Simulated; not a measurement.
**A computed series for MgSe: response to strain**

The reference is MgSe in the rock salt structure (space group Fm-3m, No. 225; a = 5.5080 Å). Axes: x, y, z lie along the cube axes.

Strains are applied to the cell and any free atomic positions relax.

Computed with DFT with PBE, PAW potentials and a 420 eV plane-wave cutoff, no SOC.

Candidates:
(a) uniaxial strain ε_zz = −2.50 %
(b) uniaxial strain ε_zz = +1.00 %
(c) uniaxial strain ε_zz = +1.50 %

Notes on the quantities. energy relative to the base: free energy F.

### Question
Order them by energy relative to the base, highest first.

### Answer
(a) uniaxial strain ε_zz = −2.50 % (+5.2 meV/atom), (c) uniaxial strain ε_zz = +1.50 % (+1.6 meV/atom), (b) uniaxial strain ε_zz = +1.00 % (+0.7 meV/atom)

No phonon test of stability was made.
